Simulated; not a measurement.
The parent structure is Rb in the bcc (W type) structure (space group Im-3m, No. 229; a = 5.748 Å).

The other end (x = 1) is H in the bcc (W type) structure (space group Im-3m, No. 229): 2.93 Å³/atom, gap zero. This is a hypothetical atomic metal, far less stable than H₂ molecules.

The values are results of r2SCAN (PAW, spin-orbit coupling left out), not measurements.

Perturbation: a fraction x = 0.5 of the Rb sites is given to H, ordered in a cell of 4 atoms (starting symmetry P2_1/m) and fully relaxed.

Starting cell:

```
CELL_PARAMETERS angstrom
     -2.30447     2.30447     2.30447
      4.60894     4.60894     0.00000
     -2.30447     2.30447    -6.91340
ATOMIC_POSITIONS crystal
  Rb 0.00000 0.00000 0.00000
  H  0.50000 0.00000 0.50000
  Rb 0.25000 0.50000 0.75000
  H  0.75000 0.50000 0.25000
```

Problem. What happens to the gap character?

Solution. A gap opens, and it is indirect. The cell relaxes almost exactly to the CsCl type (a high-pressure form of RbH, which is rock salt at ambient pressure), with the valence band maximum at R and the conduction band minimum at X of the simple cubic zone. In the 4-atom cell both fold onto Y₂, so the gap looks direct there.

Problem. Predict the new mixing energy.

Solution. The mixing energy amounts to -0.91 eV/atom (to 0.01 eV only: unlike meshes or grids). It is taken against bcc Rb and the hypothetical bcc H, so it is not the formation energy from Rb and H₂ gas.

Problem. How does this affect the hole mass?

Solution. The hole mass (principal values) comes out as 0.54 mₑ.

Each x is one ordered arrangement in a small cell, which overstates ordering effects compared with a random alloy. Masses are band curvatures over ±0.01 Å⁻¹ around the edge. Relaxations keep the symmetry of their start, so a distortion to a lower symmetry or another phase is not found. k-point labels follow each cell's own Brillouin zone.
